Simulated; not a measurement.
rock salt KCl, (001) cell, strained to PbSe (held in plane at the lattice of PbSe): strain -2.53 and -2.53 % in plane, +0.92 % along the normal after relaxing.

```xyz
4
Lattice="4.3973 0.0000 0.0000 0.0000 4.3973 0.0000 0.0000 0.0000 6.4384" Properties=species:S:1:pos:R:3 pbc="T T T"
K      0.0000     0.0000     0.0000
Cl     2.1987     2.1987     0.0000
K      2.1987     2.1987     3.2192
Cl     0.0000     0.0000     3.2192
```

Values marked by level come from PBE (plane waves to 420 eV, PAW); PBE with spin-orbit coupling (plane waves to 420 eV, PAW); HSE06 (plane waves to 420 eV, PAW); HSE06 with spin-orbit coupling (plane waves to 420 eV, PAW). Geometries and values that name no level are of the first. Values not marked SOC have no spin–orbit coupling; PBE gaps are too small against experiment. Its k-point mesh 7×7×5, Fermi–Dirac width 0.01 eV. HSE06 ran on meshes of its own (5×5×3, 4×4×3); its edges and gaps are taken over the mesh and over extra points off it, mostly where PBE has its edges.

All levels ran on one geometry.

```json
[
 {"level": "PBE", "mesh": "7×7×5", "gap (eV)": "5.18", "valence edge over the mean potential (eV)": "-1.52", "conduction edge (eV)": "3.66"},
 {"level": "HSE06", "mesh": "5×5×3", "gap (eV)": "6.49", "valence edge over the mean potential (eV)": "-2.52", "conduction edge (eV)": "3.98"},
 {"level": "PBE+SOC", "mesh": "7×7×5", "gap (eV)": "5.14", "valence edge over the mean potential (eV)": "-1.48", "conduction edge (eV)": "3.66"},
 {"level": "HSE06+SOC", "mesh": "4×4×3", "gap (eV)": "6.45", "valence edge over the mean potential (eV)": "-2.47", "conduction edge (eV)": "3.98"}
]
```
